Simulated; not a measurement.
Step 1 of the relaxation of Pt on the W site in monolayer 1H WS2, charge 0: positions (Å) and forces (eV/Å). All values below come from PBE, PAW (plane waves to 420 eV). 3×3×1 Γ-centred k-points, no spin polarisation. The relaxation began from host sites, with small random moves.

```
48
Lattice="12.7496 0.0000 0.0000 -6.3748 11.0415 0.0000 0.0000 0.0000 20.0000" Properties=species:S:1:pos:R:3:forces:R:3 pbc="T T T"
Pt    -0.0423     1.8189     9.9632   -0.7703   -0.8406   -0.8088
S      1.5867     0.9782    11.5847    0.5632   -0.6146    0.6619
S      1.5979     0.9092     8.4877   -0.2684    0.2574   -1.0246
W     -1.6348     4.5876     9.9583    0.8532    0.7618    0.5893
S     -0.0125     3.7381    11.5823   -0.2088    0.7684    0.5199
S      0.0225     3.7005     8.3769   -0.5187    0.6759   -0.1617
W     -3.1810     7.3554     9.9970   -0.1536    0.1693   -0.0484
S     -1.5853     6.4412    11.5679   -0.1038   -0.2200   -0.0906
S     -1.5864     6.4448     8.4254   -0.0693    0.0631   -0.1226
W     -4.7713    10.1752    10.0246   -0.1537   -1.9115    0.1590
S     -3.1856     9.1932    11.5676    0.1110    0.1790    0.0467
S     -3.1913     9.1948     8.4238   -0.0016    0.1889    0.1834
W      3.1519     1.7938     9.9865    1.8143    1.2363    0.5578
S      4.7797     0.9270    11.5656   -0.0601   -0.1976    0.0666
S      4.7736     0.9223     8.4333    0.1684   -0.1189   -0.1456
W      1.5378     4.6049    10.0214    1.2941    0.4254   -0.0932
S      3.1886     3.6822    11.5799   -0.3306   -0.1626   -0.4499
S      3.1785     3.6807     8.4301   -0.2121   -0.0638    0.4130
W     -0.0049     7.3676    10.0037    0.1666    0.1089   -0.0520
S      1.6025     6.4422    11.5726   -0.2251    0.1294    0.0268
S      1.5862     6.4456     8.4276   -0.0208   -0.0422    0.1421
W     -1.5858    10.1201     9.9959   -0.1190   -0.0049    0.1654
S      0.0023     9.2087    11.5756   -0.0680   -0.0460    0.0542
S     -0.0052     9.2085     8.4290    0.0478   -0.0893   -0.1437
W      6.3812     1.8437    10.0053   -0.1765    0.1070   -0.2450
S      7.9626     0.9269    11.5721    0.3387   -0.1271   -0.1495
S      7.9666     0.9288     8.4272    0.1271   -0.1524    0.0311
W      4.7851     4.6020    10.0079   -0.1376   -0.0648   -0.1723
S      6.3799     3.6743    11.5752   -0.0166    0.1088    0.0132
S      6.3783     3.6843     8.4215   -0.0349   -0.0089    0.1941
W      3.1908     7.3660    10.0066   -0.1158   -0.1619   -0.2144
S      4.7785     6.4424    11.5796    0.0428   -0.0740    0.0364
S      4.7747     6.4453     8.4333    0.0518   -0.1142   -0.0208
W      1.5875    10.1150     9.9986    0.0398    0.0764   -0.0108
S      3.1826     9.1965    11.5652   -0.3323    0.0178    0.4949
S      3.1939     9.1957     8.4317   -0.3441   -0.0211   -0.2462
W      9.6153     1.8203     9.9805   -2.3597    0.7771    0.8942
S     11.1463     0.9566    11.6178   -0.1793   -0.7267   -0.1435
S     11.0979     0.9320     8.4189    0.5767   -0.5946   -0.3962
W      7.9713     4.6070    10.0058   -0.1362   -0.2699   -0.1133
S      9.5547     3.6756    11.5702    0.1581   -0.0757   -0.1859
S      9.5549     3.6837     8.4330   -0.2244   -0.2144   -0.3974
W      6.3678     7.3563    10.0033    0.1645    0.1512   -0.1111
S      7.9761     6.4447    11.5681   -0.0651    0.0222    0.1110
S      7.9624     6.4442     8.4345    0.0344    0.0153   -0.0736
W      4.7276    10.0986    10.0148    1.0245    0.2502   -0.1893
S      6.3727     9.1942    11.5660   -0.0719    0.2638   -0.0414
S      6.3796     9.2088     8.4278   -0.0987    0.1645    0.4917
```

The cell's energy here lies 2.09 eV above the relaxed end, reached after 10 steps.
